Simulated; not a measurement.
Functionals compared on the (10-10) surface of hexagonal (lonsdaleite) Ge in its 1x1 cell, outermost plane spacing 1.17 Å in the ideal cut, in the program (plane waves, PAW). The structure was relaxed with PBE; the other rows are single points on it, each with its references at the same level. Cutoff 420 eV (500 eV for r2SCAN).

Model: 16-atom slab, 11.7 Å thick at the start, 6x4x1 mesh, Fermi-Dirac 0.025 eV, dipole correction, all atoms relaxed; start symmetry kept, larger cells not searched; no spin (no spin-polarised run to compare, though such a face may carry moments), no spin-orbit, no U. The slab shows no gap on its mesh. These notes are the PBE run's.

```csv
functional,surface energy (J/m²),work function of the top face (eV),rough cost of the single point
PBE,0.90,4.73,–
LDA,1.03,4.99,very roughly 110 core-seconds
PBEsol,?,?,about 110 core-seconds (a rough figure)
RPBE,0.83,4.63,roughly 100 core-seconds
r2SCAN,1.03,4.92,roughly 3 core-minutes
```

**Question.** Fill in the missing entries.

**Answer.** 
- PBEsol, surface energy (J/m²): 0.98
- PBEsol, work function of the top face (eV): 4.80

The program is an electronic-structure code.
